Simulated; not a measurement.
HgBr (I4/mmm, No. 139)

Computed with dielectric-dependent PBEsol hybrid (plane waves, PAW).

Run with plane-wave cutoff 460 eV, 8×8×8 k mesh, Fermi–Dirac smearing 0.01 eV, scalar-relativistic PAW data made under PBE.

Cell (relaxed with PBEsol):

```cif
data_Br4Hg4
_chemical_formula_sum 'Hg4 Br4'
_space_group_name_H-M_alt 'I4/mmm'
_space_group_IT_number 139
_space_group_name_Hall '-I 4 2'
_cell_length_a 4.61285
_cell_length_b 4.61285
_cell_length_c 11.16953
_cell_angle_alpha 90.000
_cell_angle_beta 90.000
_cell_angle_gamma 90.000
loop_
_atom_site_label
_atom_site_type_symbol
_atom_site_symmetry_multiplicity
_atom_site_Wyckoff_symbol
_atom_site_fract_x
_atom_site_fract_y
_atom_site_fract_z
_atom_site_occupancy
Hg1 Hg 4 e 0.00000 0.00000 0.11548 1
Br1 Br 4 e 0.00000 0.00000 0.34502 1
```
(The calculation used a cell of 4 atoms; values per cell refer to that cell.)

```json
{
  "band_gap": "2.76 eV",
  "smallest_direct_gap_on_the_k_points_sampled": "3.52 eV",
  "Γ–Γ gap": "5.53 eV"
}
```

Note: cell and atoms aren't relaxed at this level (largest force component 0.12 eV/Å).

Spin–orbit coupling is not included; with these elements it can move the gap by several tenths of an eV or more.
